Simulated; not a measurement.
Base system: MgSe in the wurtzite structure (space group P6_3mc, No. 186; a cell from a computed database, its experimental status unchecked).

```
MgSe
1.0
    4.25732     0.00000     0.00000
   -2.12866     3.68695     0.00000
    0.00000     0.00000     6.86377
Mg Se
2 2
Direct
  0.66667   0.33333   0.49802
  0.33333   0.66667   0.99802
  0.66667   0.33333   0.87698
  0.33333   0.66667   0.37698
```

Cartesian axes are those of the cell as printed.

Calculations: PBE, PAW, 420 eV (no spin-orbit coupling), earlier PAW set.

It is then changed as follows: tensor shear ε_yz = −2.62 % (engineering shear γ = -0.0524); the atoms relax in the strained cell.

Q: Predict the stress tensor and what it implies for the stiffness.

A: Stress of the strained cell less that of the base (GPa, compression positive):
```
   0.00    0.00    0.00
   0.00   -0.08    0.77
   0.00    0.77    0.03
```

Then −Δσ/γ with γ = 2ε = -0.0524 gives secant stiffness values (nonlinear terms included at this strain): C44 ≈ 15 GPa.

Whether these cells are dynamically stable was not tested. This is not the structure that MgSe has at room temperature and ambient pressure.
